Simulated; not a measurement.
Worked calculations on one periodic cell of amorphous Si30N45P3: Si30N45P3, 78 atoms, volume 898.1 Å³, made by a melt-quench on the CHGNet potential and relaxed with DFT. N atoms were pushed apart under 1.9 Å during the dynamics, to hinder bonds among them. It is a model cell: composition and starting density were chosen by hand, and all elements were melted together. Cycles of charging were run to anneal it. Computed with PBE, scalar-relativistic without spin-orbit coupling (plane waves to 420 eV, PAW). Sampling: a 2×2×2 Γ-centred mesh; Fermi-Dirac width 0.02 eV; no spin polarisation. Its volume was held where the quench left it, its shape was free, and it stands at a mean pressure of 3.2 GPa with stress components up to 3.5 GPa; the relaxation ran on the zone centre alone. Its density went from a set 2.90 to 2.90 g/cm³. The cell is small and was quenched far faster than a real film, so it is one sample of the glass.

Count formal charges (Si +4, N -3, P +5). What does the count lead one to expect at the Fermi level, and what does the calculation give?

30 × (+4) + 45 × (-3) + 3 × (+5) = 0. The charges balance, so the anion-derived valence states can be full and a gap can open. On this mesh the highest filled and lowest empty level lie 1.99 eV apart; localised defect or tail levels set that (at the zone centre the more localised edge state sits most on one N atom with neighbours N 1.50 Å, Si 1.67 Å, Si 1.75 Å), and the nearest spread-out levels lie 2.9 eV apart.

Four energies for a hole at PBE on the zone centre alone (charged cells in a uniform background, spin-polarised): neutral at the neutral geometry -38670.986 eV; charged at the neutral geometry -38678.036 eV; charged and relaxed -38678.291 eV; neutral at the charged geometry -38670.617 eV.

Find the two relaxation energies and their sum, the reorganisation energy.

On charging: -38678.036 − (-38678.291) = 0.255 eV. On discharging: -38670.617 − (-38670.986) = 0.369 eV. The sum is 0.624 eV. The carrier's level spreads over 6 of the 78 atoms' worth, so it counts as localised, most on one N atom with neighbours N 1.50 Å, Si 1.67 Å, Si 1.75 Å (neutral geometry). The values are uncorrected: the image energy of a point charge in this cell, 2.84 × 14.40 / (2 × 9.6) = 2.1 eV before screening, is screened by electrons alone at the fixed geometry and by ions too after relaxing, and the carrier can be spread before it relaxes, so the charging term can be off by up to that value times 1/ε∞, some tenths of an eV. The discharging term compares two neutral cells, which have no image energy; the charged cell's size touches it only through the relaxed geometry. PBE's self-interaction favours spread-out carriers, so a hybrid can localise more.
